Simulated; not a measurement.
## Gd, thickness series

Take Gd in the hcp (Mg type) structure (space group P6_3/mmc, No. 194; ferromagnetic) as the base.

```xyz
2
Lattice="3.6392 0.0000 0.0000 -1.8196 3.1517 0.0000 0.0000 0.0000 5.9092" Properties=species:S:1:pos:R:3 pbc="T T T"
Gd     0.0000     2.1011     4.4319
Gd     1.8196     1.0506     1.4773
```

Cartesian axes are those of the cell as printed.

Free-standing slabs (1 atom(s) a layer) normal to the z axis with 15 Å of vacuum; in-plane cell held at bulk.

The values are results of r2SCAN (plane waves to 500 eV, PAW, spin-orbit coupling left out), not measurements.

Notes on the quantities. excess energy per area of both faces: slab less bulk energy over the cell's area: twice a surface energy; uncertain by up to 0.10 J/m²; layer's space group: with vacuum.

```csv
change,excess energy per area of both faces,largest site moment,thickness between the outermost nuclei,layer's space group
base,–,7.59 μB,–,–
1 layer,–,8.26 μB,–,P6/mmm (No. 191)
2 layers,1.83 J/m²,7.72 μB,2.80 Å,P-3m1 (No. 164)
3 layers,1.83 J/m²,7.81 μB,5.78 Å,P-6m2 (No. 187)
4 layers,1.81 J/m²,7.81 μB,8.73 Å,P-3m1 (No. 164)
5 layers,1.8 J/m²,7.83 μB,11.68 Å,P-6m2 (No. 187)
6 layers,1.8 J/m²,7.83 μB,14.63 Å,P-3m1 (No. 164)
7 layers,1.8 J/m²,7.84 μB,17.59 Å,P-6m2 (No. 187)
```

The magnetic state is the one reached from the starting moments; the real material's order can differ, and small cells can't hold many antiferromagnetic ones. The state of the 4f shell was not checked for lower solutions. Slab and bulk use different k-meshes, which limits the precision of the excess energy. Whether these cells are dynamically stable was not tested.

The program is a code for electronic structure.
